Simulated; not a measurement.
The parent structure is ZnO in the wurtzite structure (space group P6_3mc, No. 186).

```
ZnO
1.0
    3.27948     0.00000     0.00000
   -1.63974     2.84011     0.00000
    0.00000     0.00000     5.29371
Zn O
2 2
Direct
  0.33333   0.66667   0.00146
  0.66667   0.33333   0.50146
  0.33333   0.66667   0.38054
  0.66667   0.33333   0.88054
```

Cartesian axes are those of the cell as printed.

Level of theory: PBE (plane waves to 420 eV, PAW, spin-orbit coupling left out).

Base values:

| Property | Result |
|---|---|
| Valence-band top at Γ | 0.00, 0.00, -0.08 eV |
| Band gap | 0.74 eV |

One thing is altered: the cell is stretched by 2.40 % along x with no lateral relaxation, atoms relaxed at fixed cell.

### Question
How does this affect the valence-band top at Γ?

### Answer
The valence-band top at Γ (three highest levels, from the VBM) goes from 0.00, 0.00, -0.08 eV to 0.00, -0.06, -0.09 eV.

### Question
What happens to the band gap?

### Answer
The band gap drops by 0.05 eV to 0.69 eV.

### Question
What happens to the largest internal atomic displacement?

### Answer
The largest internal atomic displacement comes out as 0.015 Å.

The cells carry an imposed strain or load. Whether these cells are dynamically stable was not tested.

The program is an electronic-structure code.
